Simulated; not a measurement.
Terminations of the (111) face of fluorite-type CoSi2 against the chemical potential of Si. Δμ(Si) runs from -0.70 eV (Co-rich) to 0 (Si-rich), a span set by the bulk's formation energy; reservoirs: hcp Co, ferromagnetic, silicon. Values are surface energies in J/m², without vibrational terms. Labels give the top and bottom planes; other terminations than these are not in the comparison.

Method: PBE (plane waves to 420 eV, PAW).

| Δμ(Si) (eV) | Si / Si (stoichiometric) | Si / Si (excess 2 Si) | Co / Co (excess 1 Co) |
|---|---|---|---|
| -0.70 | 1.46 | 2.70 | 2.14 |
| -0.56 | 1.46 | 2.52 | 2.32 |
| -0.42 | 1.46 | 2.34 | 2.50 |
| -0.28 | 1.46 | 2.16 | 2.68 |
| -0.14 | 1.46 | 1.97 | 2.86 |
| 0.00 | 1.46 | 1.79 | 3.04 |
